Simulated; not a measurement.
Starting geometry of a relaxation of a model of amorphous Ga₂₄O₃₈Zr, as a machine-learned potential (CHGNet) left it. It is a model cell: composition and starting density were chosen by hand, and all elements were melted together.

```xyz
63
Lattice="9.2265 0.0000 0.0000 0.0000 9.2265 0.0000 0.0000 0.0000 9.2265" Properties=species:S:1:pos:R:3 pbc="T T T"
Ga     4.6192     4.4995     4.3978
Ga     4.9290     4.9950     1.0950
Ga     2.1193     4.8800     2.6334
Ga     6.8738     6.0118     5.1300
Ga     8.1535     6.8546     7.7557
Ga     4.2121     7.9778     0.5134
Ga     5.0374     1.8341     9.1841
Ga     6.7461     1.3571     2.8432
Ga     8.2134     9.0056     5.3065
Ga     4.9757     0.9674     5.5549
Ga     2.1949     6.2415     8.7870
Ga     1.9815     0.0940     5.0275
Ga     2.7341     2.9668     6.1725
Ga     3.3850     1.7260     2.7774
Ga     3.9013     7.6276     3.8004
Ga     6.8975     7.3870     2.2344
Ga     2.0912     0.5998     8.3856
Ga     8.4045     2.4887     8.5596
Ga     8.0995     4.4254     1.9346
Ga     0.3513     4.4357     6.6495
Ga     0.3883     2.6387     3.8125
Ga     1.6186     3.1132     0.3313
Ga     7.1590     9.0463     9.1087
Ga     0.4950     6.5644     4.2656
O      2.6768     0.0419     3.2015
O      7.6703     7.2904     0.2814
O      3.1258     1.7879     0.2547
O      6.9776     1.6528     9.2124
O      5.3640     3.7505     9.0525
O      5.1206     6.3437     4.4739
O      0.5958     1.4214     9.0765
O      3.8947     2.3096     4.5689
O      2.2213     4.8650     0.7789
O      0.2472     5.3332     2.8136
O      4.0125     4.4046     2.6437
O      8.9637     3.8918     0.4158
O      4.0065     4.3857     6.2188
O      0.6565     6.1061     7.7762
O      6.3631     4.1247     4.9591
O      8.7162     5.6097     5.5097
O      0.7452     7.9901     5.4212
O      7.9859     2.8090     2.9125
O      1.7727     2.8365     2.4677
O      1.2972     3.6785     5.0794
O      7.7127     7.4101     4.0182
O      4.9462     7.7373     2.2003
O      5.1776     1.9904     7.0731
O      6.5740     5.4739     1.9562
O      6.6256     0.7574     4.6562
O      5.2416     9.1184     8.8158
O      6.6348     5.9684     7.0703
O      5.1028     1.7470     2.0223
O      3.9111     8.6793     5.3846
O      7.8863     8.6506     7.1778
O      0.2559     1.0281     4.6215
O      8.0297     3.3401     6.9913
O      2.4036     8.1310     9.1223
O      1.7299     3.6232     7.6644
O      2.3208     1.1239     6.6224
O      4.1730     6.2420     9.0859
O      2.3699     6.4318     3.7048
O      7.4404     9.1543     1.9046
Zr     5.9235     3.9588     7.0265
```

Level of theory: PBE, scalar-relativistic without spin-orbit coupling (plane waves to 420 eV, PAW). Sampling: the zone centre alone; Fermi-Dirac width 0.02 eV; no spin polarisation. The cell may change its shape at fixed volume.

Neighbours within Ga-Ga 2.68 Å, Ga-O 2.26 Å, Ga-Zr 3.05 Å, O-O 1.58 Å, O-Zr 2.65 Å, Zr-Zr 3.41 Å count as bonded. Two cations that share two anions don't count as bonded, nor two that share one unless they lie closer than Ga-Ga 2.61 Å, Ga-Zr 2.96 Å, Zr-Zr 3.32 Å.

Problem. What does the relaxation do?

Solution. The energy falls by 8 meV/atom in 14 steps, and the largest force component goes from 0.32 to 0.012 eV/Å. The calculation finished and met its thresholds. Stress components of up to 2.0 GPa stay. Mean coordination at one set of cut-offs (metal atoms count anions alone where O, N, F or Cl are present): Ga 4.58 to 4.58, O 3.05 to 3.05, Zr 6.00 to 6.00.

Problem. How do the atoms move (Å, apart from the cell's own change and a common shift)?

Solution. 
```csv
atom,dx,dy,dz
O32,-0.12,-0.21,0.03
Ga1,0.02,0.24,0.02
O39,0.04,0.14,-0.06
O30,0.02,0.11,0.09
O40,0.07,0.11,0.05
O51,0.03,-0.10,0.07
Ga3,-0.02,-0.08,0.08
O33,0.10,-0.05,0.02
Ga14,-0.04,-0.07,-0.07
O38,0.01,-0.07,0.07
Ga17,-0.04,-0.03,0.08
Ga24,0.01,0.08,-0.05
O41,0.02,0.07,-0.06
Ga6,0.03,0.00,-0.09
O37,-0.03,-0.07,-0.05
O45,0.06,-0.03,-0.05
Ga10,-0.05,-0.04,0.05
O26,-0.05,0.07,0.00
O54,0.00,-0.08,-0.02
Ga13,0.00,-0.08,-0.03
O25,0.00,-0.04,-0.06
O50,-0.01,0.06,-0.04
Ga16,0.02,0.02,-0.06
O47,-0.02,0.07,0.00
O31,-0.04,0.01,0.06
O42,-0.06,0.01,0.02
O28,0.02,-0.02,-0.06
Ga19,-0.05,-0.03,0.03
O44,0.02,0.03,-0.06
O58,-0.02,-0.06,0.00
O35,0.00,-0.02,0.06
Ga11,0.02,-0.02,0.06
O49,-0.02,-0.06,0.02
O53,-0.03,-0.03,0.05
O59,-0.02,-0.01,0.06
Ga12,0.04,0.05,0.00
Ga4,0.04,0.04,0.02
Ga21,-0.04,-0.03,0.02
O27,0.00,-0.01,0.06
Ga2,-0.05,0.02,-0.01
O56,0.00,0.04,-0.04
O46,0.01,-0.04,-0.04
O55,0.01,0.04,0.04
Ga18,0.03,0.01,-0.04
Ga23,0.01,0.03,-0.03
Ga9,0.02,0.00,-0.04
O36,0.00,-0.04,0.01
O52,0.02,0.03,-0.01
O48,0.00,0.03,-0.03
O34,-0.02,-0.03,0.01
O61,0.02,-0.01,-0.03
Ga15,-0.01,0.03,0.00
Ga20,0.02,0.02,-0.01
Ga22,0.02,0.00,0.03
Ga7,0.02,0.01,-0.02
O60,0.00,0.02,-0.02
Ga5,0.02,-0.02,0.00
Zr63,0.01,-0.01,-0.03
O62,-0.01,0.02,-0.01
O57,-0.01,-0.01,-0.01
Ga8,0.01,-0.01,-0.01
O43,-0.01,-0.01,-0.01
O29,0.00,0.00,0.01
```
